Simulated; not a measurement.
This concerns the formation energy of NbO2 (I4₁/a) from the elements. Reaction: Nb (bcc) + O2 (gas) → NbO2 (I4₁/a). Negative: the products are lower in energy. The value is per atom of the solid.

NbO2 (I4₁/a), 48 atoms in the cell; spin state with PBE: run without spin, k-point mesh 6×6×6 on the run's own vectors.
```xyz
48
Lattice="10.2103 0.0118 0.0000 -8.4304 5.7601 0.0000 -0.8900 -2.8860 9.7535" Properties=species:S:1:pos:R:3 pbc="T T T"
Nb    -4.3736     1.9747     7.2135
Nb     1.9643    -1.5599     9.6380
Nb     5.6161     2.0546     2.5400
Nb    -1.6117     2.7033     0.1155
Nb     0.1584     0.9053     7.4167
Nb     2.2509    -1.3202     4.9922
Nb     1.2690     3.7233     2.3367
Nb    -1.7135     3.0628     4.7613
Nb     4.8494    -0.5170     7.4033
Nb    -6.1855     4.4661     0.0904
Nb     5.0220    -0.5703     2.3502
Nb     6.7365    -2.6792     9.6631
Nb     1.1458     3.4089     7.2269
Nb     2.8603     1.3000     4.7864
Nb     0.0831     0.5762     2.5266
Nb     7.6890    -0.1891     4.9671
O      3.4981    -0.3006     8.7605
O     -4.9450     3.8833     1.4454
O     -2.1699     4.6077     0.9930
O     -3.0472     3.2981     8.3081
O     -7.7133     3.1806     5.8697
O      1.6197     1.8828     3.4313
O     -1.1553     1.1583     3.8837
O     -1.1680    -0.4180     6.3221
O     -5.7097     2.6023     8.6720
O      4.3087     1.0931     1.3463
O     -3.1367     1.8088     1.0814
O     -3.8348     0.4439     8.4072
O      1.4945     0.2778     5.9582
O     -7.6340     4.6730     3.5304
O     -0.1886     3.9572     3.7953
O     -0.3804     2.4362     6.2230
O      2.5202     3.1450     0.9773
O     -3.0668     3.2877     3.3952
O     -1.2013     1.1322     8.7761
O     -4.9346     3.8637     6.3583
O     -5.8455     2.6211     3.8994
O     -0.2585     2.4784     1.4816
O     -3.0139     1.7479     5.8540
O      0.7194    -0.9836     8.2719
O      1.5256     0.4015     1.0838
O      6.3864     0.4827     3.5372
O     -1.9245    -1.6951     8.6696
O      4.3150     1.1215     6.2163
O      3.5796    -0.3955     3.7929
O      0.4987     5.2952     1.3395
O      6.1397    -1.1850     5.9606
O      1.6801     1.7704     8.4139
```

Nb (bcc, Im-3m), 1 atom in the cell; spin state with PBE: run without spin, k-point mesh 26×26×26 on the run's own vectors. Conventional cell: a = 3.3115 Å, b = 3.3115 Å, c = 3.3115 Å, α = 90.00°, β = 90.00°, γ = 90.00°.

An isolated O2 molecule (triplet) in a box of 11 × 11 × 13 Å.

All numbers come from an electronic-structure code, plane waves with PAW, its PAW set soft_1, cutoff 420 eV. The structures are at rest with PBE; other levels are single points on them. Neutral cells; Fermi-Dirac smearing of at most 0.10 eV in the solids, energies taken to zero width. The lattices are those relaxed with PBE, so at other levels the solids can be strained, which adds to the spread. Larger cells are relaxed from a start prepared with the learned potential CHGNet, on a coarser mesh till forces fall under 0.03 eV/Å, which some starts already meet. A dispersion term (D3(BJ), or D4 for r2SCAN) was computed beside these levels and is taken off wherever the name lacks it. Space groups of crystals are read within 0.01 Å. No zero-point or thermal terms. Cells are local rest points, mostly with their start's symmetry. No Hubbard U is applied.

Question: Give the value at the level PBE.

Answer: -2.53 eV/atom, for Nb (bcc) + O2 (gas) → NbO2 (I4₁/a).

Question: How does the value move with the functional?

Answer: 
```csv
Functional,value (eV/atom),less PBE
PBE+D3(BJ),-2.54,-0.01
```

The levels shown span only 0.01 eV/atom, too little to tell them apart.
